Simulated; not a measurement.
Consider SrHfO$_{3}$ in the cubic perovskite structure (space group Pm-3m, No. 221; a = 4.1058 Å).

It is then changed as follows: a hydrostatic pressure of 7.5 GPa.

Levels (PAW): PBEsol (420 eV, without spin-orbit coupling); PBEsol+SOC (420 eV, noncollinear with spin-orbit coupling).

The geometry is relaxed with PBEsol.

- PBEsol lowest conduction level above the VBM at special points: Γ 3.79 eV; X 4.41 eV; R 6.35 eV; M 6.79 eV
- PBEsol gap character: indirect, R → Γ
- PBEsol pressure: 75.0 kbar

With PBEsol+SOC at the same geometry, the lowest conduction level above the VBM at special points changes from Γ 3.79 eV; X 4.41 eV; R 6.35 eV; M 6.79 eV to Γ 3.68 eV; X 4.38 eV; R 6.28 eV; M 6.67 eV; the gap character goes from indirect, R → Γ to direct at Γ; the pressure drops by 2.1 kbar to 72.9 kbar.

Single points use the geometry relaxed with PBEsol. The spin-orbit shifts are approximate. With Hf present, leaving out spin-orbit coupling can change the band edges. Load acts through the strain it causes; cell and atoms are relaxed under it. Stability against distortions was not tested. No other phases were tried under pressure. Many cubic perovskites are stable only at high temperature; tilts and polar distortions were not tested.
